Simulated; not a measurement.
# Evanescent states of PbS (rock salt, the ambient phase galena, in an orthorhombic cell of 8 atoms, 26.1 Å³ an atom) along the normal of (001)

Computed with r2SCAN (plane waves, PAW).

The gap is the functional's own. No spin-orbit coupling. Mid-gap values are interpolated on the energy grid.

Energies count from the valence-band top; κ is the least over a 8×4 mesh across the current. Γ and the zone-edge point (0.5, 0) are equivalent here, because the cell is doubled along one in-plane axis and folds the other edge point onto Γ. They tie at every energy below, so the change from Γ to "off Γ" is no real crossover.

```tsv
E (eV)	κ (1/Å)	where
0.03	0.029	Γ
0.07	0.049	Γ
0.12	0.060	Γ
0.17	0.067	Γ
0.23	0.072	Γ
0.28	0.074	Γ
0.33	0.075	Γ
0.38	0.074	off Γ
0.42	0.071	off Γ
0.47	0.066	off Γ
0.53	0.056	off Γ
0.57	0.040	off Γ
```

Problem. How thick must the barrier be to attenuate the transmission by 10^4 when the electrodes' Fermi level lies at 0.17 eV, and what attenuation does that film give at 0.03 eV?

Solution. d = 4 ln 10 / (2 × 0.067) = 68.7 Å. At 0.03 eV it gives 4 × 0.029/0.067 = 1.7 decades.
